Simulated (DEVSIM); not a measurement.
Structure: Ni/Ta2O5/p-InP capacitor, at 300 K.

| layer (left to right) | material | thickness (nm) | Na (cm⁻³) |
|---|---|---|---|
| 1 | Ta2O5 | 3.20 | - |
| 2 | InP | 3000 | 4.2e16 |

Metal gate on the left, work function 5.1 eV. Fixed charge at the semiconductor interface -1.6e11 cm⁻² (in units of +e); interface traps 1.9e11 cm⁻² eV⁻¹, uniform in energy, neutral level at 0.7 of the gap above the valence band.

The device is made up for the run: typed textbook-type constants, with dimensions and the other settings drawn at random. Values at 300 K; Nc and Nv go as T^1.5, mobilities as T to minus their exponent, the gap by Varshni's rule with the affinity fixed.

| parameter | Ta2O5 | InP |
|---|---|---|
| gap (eV) | 4.4 | 1.344 |
| affinity (eV) | 3.3 | 4.38 |
| permittivity | 24 | 12.5 |
| Nc (cm⁻³) | - | 5.7e17 |
| Nv (cm⁻³) | - | 1.1e19 |
| Varshni α (eV/K) | - | 0.000363 |
| Varshni β (K) | - | 162 |

Model (solved in DEVSIM): 1D Poisson equation in equilibrium, Boltzmann statistics, complete ionisation; no quantum confinement or tunnelling. Metal contacts follow the ideal Schottky-Mott rule: no Fermi-level pinning, no interface dipoles.

Base results: flat-band voltage (V) -0.48; capacitance of the dielectric stack (μF/cm²) 6.64; minimum of the low-frequency capacitance (μF/cm²) 0.0924.

Task: What follows from this one change: substrate doping 4.2e+16 → 2.1e+16 cm^-3?

Result: flat-band voltage -0.48 → -0.46 V; capacitance of the dielectric stack little changed (6.64 μF/cm²); minimum of the low-frequency capacitance 0.0924 → 0.0747 μF/cm².

Task: What follows from this one change: temperature 300 → 350 K?

Result: flat-band voltage -0.48 → -0.43 V; capacitance of the dielectric stack little changed (6.64 μF/cm²); minimum of the low-frequency capacitance 0.0924 → 0.0944 μF/cm².

Task: What follows from this one change: interface trap density 1.9e+11 → 1e+12 cm^-2 eV^-1?

Result: flat-band voltage -0.48 → -0.50 V; capacitance of the dielectric stack little changed (6.64 μF/cm²); minimum of the low-frequency capacitance 0.0924 → 0.216 μF/cm².

Task: What follows from this one change: Ta2O5 thickness 0.0032 → 0.0013 μm?

Result: flat-band voltage little changed (-0.48 V); capacitance of the dielectric stack 6.64 → 16.3 μF/cm²; minimum of the low-frequency capacitance little changed (0.0928 μF/cm²).

Task: What follows from this one change: gate work function 5.1 → 5.25 eV?

Result: flat-band voltage -0.48 → -0.33 V; capacitance of the dielectric stack little changed (6.64 μF/cm²); minimum of the low-frequency capacitance little changed (0.0912 μF/cm²).
